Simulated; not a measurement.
Some atoms of an NVE trajectory of MoTe2 (2H layers), cell Te48Mo24, begun in the crystal structure [in the run: it stayed crystalline; mean temperature 560 K (target 550 K); density 7.84 g/cm³]; time step 3.0 fs, velocity Verlet. These are PBE + D3(BJ), large-core Te (plane waves, PAW) values and carry that method's errors. On the run's last frame a denser k-mesh moved the forces by 0.076 eV/Å rms, the static pressure by -0.31 GPa and the free energy by -16 meV/atom, which is about how far such values are converged.

```json
[
 {"atom": "Te6", "mass (u)": "127.600", "x y z (Å)": "-0.14383 2.05974 12.16210", "v (Å/fs)": "-0.001037 0.001882 -0.003269", "F (eV/Å)": "0.3835 -0.2116 0.3247"},
 {"atom": "Te32", "mass (u)": "127.600", "x y z (Å)": "5.12746 1.00515 1.56016", "v (Å/fs)": "0.000416 -0.001808 -0.003156", "F (eV/Å)": "0.6980 0.7843 0.1986"},
 {"atom": "Mo39", "mass (u)": "95.950", "x y z (Å)": "7.06197 10.12283 10.45238", "v (Å/fs)": "0.002427 -0.001141 0.001807", "F (eV/Å)": "-1.6934 -0.3457 0.6708"},
 {"atom": "Te45", "mass (u)": "127.600", "x y z (Å)": "6.90059 10.33453 5.21446", "v (Å/fs)": "-0.000192 0.002779 -0.001830", "F (eV/Å)": "0.4424 -0.0408 0.8249"},
 {"atom": "Mo52", "mass (u)": "95.950", "x y z (Å)": "8.67997 5.01585 3.54171", "v (Å/fs)": "-0.000573 -0.004641 0.000728", "F (eV/Å)": "0.0606 -0.0037 -2.2355"},
 {"atom": "Te53", "mass (u)": "127.600", "x y z (Å)": "8.78050 1.08128 5.24283", "v (Å/fs)": "0.004113 -0.001141 -0.000984", "F (eV/Å)": "-0.6889 -0.2589 0.2555"}
]
```

Give their positions one step later.

x' = x + vΔt + FΔt²/(2m), with 1 eV/(Å·u) = 0.0096485 Å/fs².
```tsv
atom	x' y' z' (Å)
Te6	-0.14681 2.06531 12.15240
Te32	5.12894 0.99999 1.55076
Mo39	7.06849 10.11925 10.45810
Te45	6.90016 10.34285 5.20925
Mo52	8.67827 5.00192 3.54288
Te53	8.79261 1.07777 5.23997
```
